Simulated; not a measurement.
## Several settings converged on CdSe (F-43m, 2 atoms in the cell)

```xyz
2
Lattice="0.0000 3.0401 3.0401 3.0401 0.0000 3.0401 3.0401 3.0401 0.0000" Properties=species:S:1:pos:R:3 pbc="T T T"
Cd     0.0000     0.0000     0.0000
Se     1.5201     1.5201     1.5201
```

Base method: LDA (PW92), default PAW files made with PBE (plane waves).

Base settings: basis.ecutwfc = 420 eV; kpoints.mp_grid.grid = 7 7 7; hamiltonian.xc = lda; hamiltonian.pseudopotentials = {kind: paw} (the program's default PAW files); scf.occupations.method = fermi_dirac; scf.occupations.width = 0.01 eV.

**Zone-centre phonons against the cutoff**

In this ladder: scf.occupations.method = fixed; scf.occupations.width = default; phonons.method = dfpt; phonons.dielectric = true; phonons.rigid_motions = translations.

The mesh stays at the base's, so the ladder's end is converged at best in this setting alone.

Frequencies are those of the unrelaxed cell, without the LO-TO term of polar crystals.

Only quantities that move along the ladder and can be compared are tabulated.

ε∞ and Born charges come from denser meshes that the program picks itself.

```csv
basis.ecutwfc,highest zone-centre frequency (cm⁻¹),largest Born charge (mean of the diagonal) (e),mean ε∞
210 eV,172.9,2.231,8.844
250 eV,149.0,2.259,8.923
295 eV,163.2,2.266,8.956
355 eV,163.8,2.260,8.963
420 eV,163.7,2.261,8.962
505 eV,163.8,2.261,8.963
630 eV,163.8,2.261,8.964
```

Coarsest basis.ecutwfc that holds the largest Born charge (mean of the diagonal) within 0.01 e of the last step, with all finer ones: 250 eV; the step before is off by 0.030 e.

Coarsest basis.ecutwfc that holds the highest zone-centre frequency within 10 cm⁻¹ of the last step, with all finer ones: 295 eV; the step before is off by 15 cm⁻¹.

Coarsest basis.ecutwfc that holds the mean ε∞ within 0.1 of the last step, with all finer ones: 250 eV; the step before is off by 0.12.

**The force threshold of a relaxation**

On CdSe (R3m, 2 atoms in the cell): one atom moved by 0.15 angstrom.

In this ladder: relax = atoms.

The threshold applies to each Cartesian component of the forces. The table gives the length of the largest force vector, which can lie above the threshold in a finished relaxation.

The mesh stays at the base's, so the ladder's end is converged at best in this setting alone.

Only quantities that move along the ladder and can be compared are tabulated.

| relax.f_tol | free energy less the last step's (meV/atom) | largest force left (eV/Å) | relaxation steps |
|---|---|---|---|
| 0.2 eV/Å | 1.28 | 0.1603 | 2 |
| 0.1 eV/Å | 1.28 | 0.1602 | 3 |
| 0.05 eV/Å | 0.00 | 0.0026 | 3 |
| 0.03 eV/Å | 0.00 | 0.0026 | 3 |
| 0.02 eV/Å | 0.00 | 0.0026 | 4 |
| 0.01 eV/Å | 0.00 | 0.0026 | 4 |
| 0.005 eV/Å | 0.00 | 0.0026 | 4 |
| 0.002 eV/Å | 0.00 | 0.0026 | 4 |
| 0.001 eV/Å | 0.00 | 0.0000 | 5 |

Coarsest relax.f_tol that holds the free energy within 0.05 meV/atom of the last step, with all finer ones: 0.05 eV/Å; the step before is off by 1.3 meV/atom.

Coarsest relax.f_tol that holds the largest force left within 0.01 eV/Å of the last step, with all finer ones: 0.05 eV/Å; the step before is off by 0.16 eV/Å.

Two neighbours can agree and both be off: 0.2 eV/Å and 0.1 eV/Å differ by 0.00 meV/atom in the free energy, yet lie about 1.3 meV/atom from the last step.

On the base run: the starting cell has typed, rounded lattice constants, without a prior relaxation at this level. Its lattice was rescaled by up to half a per cent.

Keys are those of the program.
